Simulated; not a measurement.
```yaml
crystal:
  lattice:
    - [4.19648, 0.00000, 0.00000]
    - [0.00000, 6.82890, 0.00000]
    - [0.00000, 0.00000, 32.38127]
  atoms:
    - { symbol: Zn, position: [0.00000, 0.00661, 0.99912] }
    - { symbol: S, position: [0.00000, 0.36792, 0.00316] }
    - { symbol: Zn, position: [0.50000, 0.49972, 0.03210] }
    - { symbol: S, position: [0.50000, 0.86880, 0.02766] }
    - { symbol: Zn, position: [0.50000, 0.99789, 0.09558] }
    - { symbol: S, position: [0.50000, 0.36822, 0.09963] }
    - { symbol: Zn, position: [0.00000, 0.49825, 0.12882] }
    - { symbol: S, position: [0.00000, 0.86822, 0.12500] }
    - { symbol: Zn, position: [0.00000, 0.99841, 0.19277] }
    - { symbol: S, position: [0.00000, 0.36827, 0.19653] }
    - { symbol: Zn, position: [0.50000, 0.49839, 0.22581] }
    - { symbol: S, position: [0.50000, 0.86833, 0.22212] }
    - { symbol: Zn, position: [0.50000, 0.99848, 0.28986] }
    - { symbol: S, position: [0.50000, 0.36838, 0.29353] }
    - { symbol: Zn, position: [0.00000, 0.49849, 0.32285] }
    - { symbol: S, position: [0.00000, 0.86840, 0.31920] }
    - { symbol: Zn, position: [0.00000, 0.99849, 0.38693] }
    - { symbol: S, position: [0.00000, 0.36840, 0.39058] }
    - { symbol: Zn, position: [0.50000, 0.49848, 0.41992] }
    - { symbol: S, position: [0.50000, 0.86838, 0.41625] }
    - { symbol: Zn, position: [0.50000, 0.99839, 0.48397] }
    - { symbol: S, position: [0.50000, 0.36833, 0.48766] }
    - { symbol: Zn, position: [0.00000, 0.49841, 0.51702] }
    - { symbol: S, position: [0.00000, 0.86827, 0.51325] }
    - { symbol: Zn, position: [0.00000, 0.99825, 0.58097] }
    - { symbol: S, position: [0.00000, 0.36822, 0.58478] }
    - { symbol: Zn, position: [0.50000, 0.49789, 0.61421] }
    - { symbol: S, position: [0.50000, 0.86822, 0.61015] }
    - { symbol: Zn, position: [0.50000, 0.99972, 0.67768] }
    - { symbol: S, position: [0.50000, 0.36880, 0.68213] }
    - { symbol: Zn, position: [0.00000, 0.50661, 0.71067] }
    - { symbol: S, position: [0.00000, 0.86792, 0.70663] }
    - { symbol: Cd, position: [0.00000, 0.01264, 0.77999] }
    - { symbol: S, position: [0.00000, 0.39276, 0.77938] }
    - { symbol: Cd, position: [0.50000, 0.51765, 0.81672] }
    - { symbol: S, position: [0.50000, 0.89417, 0.81820] }
    - { symbol: Cd, position: [0.50000, 0.01765, 0.89306] }
    - { symbol: S, position: [0.50000, 0.39417, 0.89158] }
    - { symbol: Cd, position: [0.00000, 0.51264, 0.92979] }
    - { symbol: S, position: [0.00000, 0.89276, 0.93041] }
```

Calculation: PBE (plane waves to 420 eV, PAW). Scalar-relativistic, without spin–orbit coupling; PBE gaps are too small against experiment. Its k-point mesh 6×4×1, Fermi–Dirac width 0.01 eV.

Problem. This cell holds two materials in layers. Name them, and give its gap.

Solution. A (10-10) superlattice of 8 layers of ZnS and 2 of CdS (both in the wurtzite type), in-plane lattice that of CdS; the cell holds Zn16S20Cd4 (ZnS held in this type, which need not be the stable form).
| Item | Value |
|---|---|
| strain of bulk ZnS held on this lattice, in plane and along the normal | +9.14 and +8.30 %, then -5.61 % |
| PBE gap of the superlattice over the mesh and listed points off it | 1.13 eV |
